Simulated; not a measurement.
## ZnF2, response to strain

Base system: ZnF$_{2}$ in the rutile structure (space group P4_2/mnm, No. 136).

```xyz
6
Lattice="4.8011 0.0000 0.0000 0.0000 4.8011 0.0000 0.0000 0.0000 3.1749" Properties=species:S:1:pos:R:3 pbc="T T T"
Zn     0.0000     0.0000     0.0000
Zn     2.4006     2.4006     1.5875
F      1.4615     1.4615     0.0000
F      3.8620     0.9391     1.5875
F      0.9391     3.8620     1.5875
F      3.3397     3.3397     0.0000
```

Cartesian axes are those of the cell as printed.

Strains are applied to the cell and any free atomic positions relax; under biaxial strain the out-of-plane vector relaxes too.

Calculations: plane-wave PAW DFT at the PBE level (unnamed code 420 eV), without spin-orbit coupling.

Computed cases, in order: biaxial strain −3.00 %, plane normal [001], relaxed out of plane; biaxial strain −2.40 %, plane normal [001], relaxed out of plane; biaxial strain −1.80 %, plane normal [001], relaxed out of plane; biaxial strain −1.20 %, plane normal [001], relaxed out of plane; biaxial strain −0.60 %, plane normal [001], relaxed out of plane; the unstrained base.

**Question.** Between which two neighbouring cases does the gap turn between direct and indirect?

**Answer.** Between biaxial strain −0.60 %, plane normal [001], relaxed out of plane (3.51 eV, direct at Γ) and the unstrained base (3.52 eV, indirect, R → Γ). The whole series: biaxial strain −3.00 %, plane normal [001], relaxed out of plane: 3.46 eV, direct at Γ; biaxial strain −2.40 %, plane normal [001], relaxed out of plane: 3.46 eV, direct at Γ; biaxial strain −1.80 %, plane normal [001], relaxed out of plane: 3.47 eV, direct at Γ; biaxial strain −1.20 %, plane normal [001], relaxed out of plane: 3.49 eV, direct at Γ; biaxial strain −0.60 %, plane normal [001], relaxed out of plane: 3.51 eV, direct at Γ; the unstrained base: 3.52 eV, indirect, R → Γ.

In the unstrained base the highest valence level at R lies only 6 meV above that at Γ, so the gap is nearly direct there, and the exact strain of the turn is sensitive to the lattice constants and the settings.

Stability against distortions was not tested.
